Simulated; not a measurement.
**KNbO3, response to strain**

The parent structure is KNbO$_{3}$ in the cubic perovskite structure (space group Pm-3m, No. 221; a = 3.987 Å). Axes: x, y, z lie along the cube axes.

Strains are applied to the cell and any free atomic positions relax; under biaxial strain the out-of-plane vector relaxes too; under stress the whole cell relaxes.

The values are results of PBEsol/PAW, scalar-relativistic without spin-orbit coupling, earlier PAW set, not measurements.

Notes on the quantities. energy relative to the base: free energy F.

| variant | shortest interatomic distance | smallest direct gap | band gap | gap character | energy relative to the base |
|---|---|---|---|---|---|
| base | 1.993 Å | 2.18 eV | 1.53 eV | indirect, R → Γ | 0 meV/atom |
| biaxial strain +2.70 %, plane normal [001], relaxed out of plane | 1.975 Å | 2.07 eV | 1.40 eV | indirect, A → Γ | +25 meV/atom |
| isotropic strain +1.92 % | 2.032 Å | ? | ? | indirect, R → Γ | ? |
| uniaxial stress, 1 GPa tension along x | 1.993 Å | 2.18 eV | 1.53 eV | indirect, A → Γ | +0.1 meV/atom |
| uniaxial stress, 2 GPa tension along x | 1.992 Å | 2.17 eV | 1.52 eV | indirect, A → Γ | +0.4 meV/atom |
| tensor shear ε_xy = +0.79 % | 1.993 Å | 2.13 eV | 1.51 eV | indirect, T → Γ | +0.9 meV/atom |
| tensor shear ε_yz = −1.62 % | 1.993 Å | 2.07 eV | 1.48 eV | indirect, T → Γ | +3.9 meV/atom |

### Question
Some entries are withheld; estimate them.

### Answer

- isotropic strain +1.92 %, smallest direct gap: 2.08 eV
- isotropic strain +1.92 %, band gap: 1.42 eV
- isotropic strain +1.92 %, energy relative to the base: +23 meV/atom

Stability under load was not tested beyond the relaxation. Many cubic perovskites are stable only at high temperature; tilts and polar distortions were not tested. This is not the structure that KNbO3 has at room temperature and ambient pressure. k-point labels follow each cell's own Brillouin zone.
